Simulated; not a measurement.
Base system: GaSe in the beta-GaS type structure (space group P6_3/mmc, No. 194; a = 3.769 Å, c = 15.964 Å; layered, stacked along the Cartesian z axis). Axes: x lies along a and z along c of the hexagonal cell.

Calculations: plane-wave PAW DFT at the PBE-D3(BJ) level (unnamed code 420 eV), spin-orbit coupling left out, earlier PAW set.

Base values:

| Property | Result |
|---|---|
| Gap character | direct at Γ |

Modification: uniaxial stress, 5 GPa compression along x, with the cell and atoms free to relax against it.

Problem. How does this affect the gap character and mean lateral Poisson ratio?

Solution. The gap character changes from direct at Γ to indirect, Γ → S; the mean lateral Poisson ratio is 0.20.

Load acts through the strain it causes; cell and atoms are relaxed under it. Stability under load was not tested beyond the relaxation. k-point labels follow each cell's own Brillouin zone.
